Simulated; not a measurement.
Base system: LiCl in the rock salt structure (space group Fm-3m, No. 225).

```yaml
crystal:
  lattice:
    - [0.00000, 2.57531, 2.57531]
    - [2.57531, 0.00000, 2.57531]
    - [2.57531, 2.57531, 0.00000]
  atoms:
    - { symbol: Li, position: [0.00000, 0.00000, 0.00000] }
    - { symbol: Cl, position: [0.50000, 0.50000, 0.50000] }
```

Cartesian axes are those of the cell as printed.

Level of theory: PBE/PAW, without spin-orbit coupling, earlier PAW set.

Free-standing slabs (2 atom(s) a layer) normal to the z axis with 15 Å of vacuum; in-plane cell held at bulk.

One change was made to it. Results:

```json
[
 {"quantity": "gap character", "base": "–", "after": "indirect, X → Γ"},
 {"quantity": "band gap", "base": "6.26 eV", "after": "5.88 eV"},
 {"quantity": "smallest direct gap", "base": "6.26 eV", "after": "5.92 eV"}
]
```

### Question
Name the change that was made.
A. 3 layers
B. 6 layers
C. 2 layers
D. 1 layer

### Answer
B, 6 layers. For comparison, the band gap in the other runs: 2 layers gives 5.77 eV; 3 layers gives 5.75 eV; 1 layer gives 5.24 eV.

Stability against distortions was not tested. Labels are those of the standard path for the cell's own space group.
